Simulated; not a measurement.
Start of a relaxation of (CdS)11/(MgSe)3 wurtzite (0001) superlattice on CdS (MgSe held in this type, which need not be the stable form):

```
CELL_PARAMETERS angstrom
      4.19629     0.00000     0.00000
     -2.09815     3.63410     0.00000
      0.00000     0.00000    47.86916
ATOMIC_POSITIONS crystal
  Cd 0.33333 0.66667 0.00000
  S  0.33333 0.66667 0.05364
  Cd 0.66667 0.33333 0.07133
  S  0.66667 0.33333 0.12497
  Cd 0.33333 0.66667 0.14266
  S  0.33333 0.66667 0.19630
  Cd 0.66667 0.33333 0.21399
  S  0.66667 0.33333 0.26763
  Cd 0.33333 0.66667 0.28532
  S  0.33333 0.66667 0.33896
  Cd 0.66667 0.33333 0.35665
  S  0.66667 0.33333 0.41029
  Cd 0.33333 0.66667 0.42798
  S  0.33333 0.66667 0.48162
  Cd 0.66667 0.33333 0.49931
  S  0.66667 0.33333 0.55295
  Cd 0.33333 0.66667 0.57064
  S  0.33333 0.66667 0.62428
  Cd 0.66667 0.33333 0.64197
  S  0.66667 0.33333 0.69561
  Cd 0.33333 0.66667 0.71330
  S  0.33333 0.66667 0.76694
  Mg 0.66667 0.33333 0.78469
  Se 0.66667 0.33333 0.83868
  Mg 0.33333 0.66667 0.85648
  Se 0.33333 0.66667 0.91046
  Mg 0.66667 0.33333 0.92827
  Se 0.66667 0.33333 0.98225
```

Method: PBE (plane waves to 420 eV, PAW). No spin–orbit coupling. Its k-point mesh 9×9×1, Fermi–Dirac width 0.01 eV.

Held fixed: cell quantities a, b, angles; free forces relaxed under 0.02 eV/Å.

**Question.** What does it relax into, and how much energy is released?

**Answer.** The energy falls by 0.110 eV, and the end has space group P3m1, which the start had and the run cannot lower.

```
CELL_PARAMETERS angstrom
      4.19629     0.00000     0.00000
     -2.09815     3.63410     0.00000
      0.00000     0.00000    47.97583
ATOMIC_POSITIONS crystal
  Cd 0.33333 0.66667 0.00179
  S  0.33333 0.66667 0.05520
  Cd 0.66667 0.33333 0.07276
  S  0.66667 0.33333 0.12635
  Cd 0.33333 0.66667 0.14392
  S  0.33333 0.66667 0.19750
  Cd 0.66667 0.33333 0.21506
  S  0.66667 0.33333 0.26865
  Cd 0.33333 0.66667 0.28621
  S  0.33333 0.66667 0.33980
  Cd 0.66667 0.33333 0.35737
  S  0.66667 0.33333 0.41097
  Cd 0.33333 0.66667 0.42855
  S  0.33333 0.66667 0.48215
  Cd 0.66667 0.33333 0.49974
  S  0.66667 0.33333 0.55335
  Cd 0.33333 0.66667 0.57093
  S  0.33333 0.66667 0.62454
  Cd 0.66667 0.33333 0.64210
  S  0.66667 0.33333 0.69571
  Cd 0.33333 0.66667 0.71342
  S  0.33333 0.66667 0.76696
  Mg 0.66667 0.33333 0.78117
  Se 0.66667 0.33333 0.83536
  Mg 0.33333 0.66667 0.85363
  Se 0.33333 0.66667 0.90777
  Mg 0.66667 0.33333 0.92601
  Se 0.66667 0.33333 0.98026
```
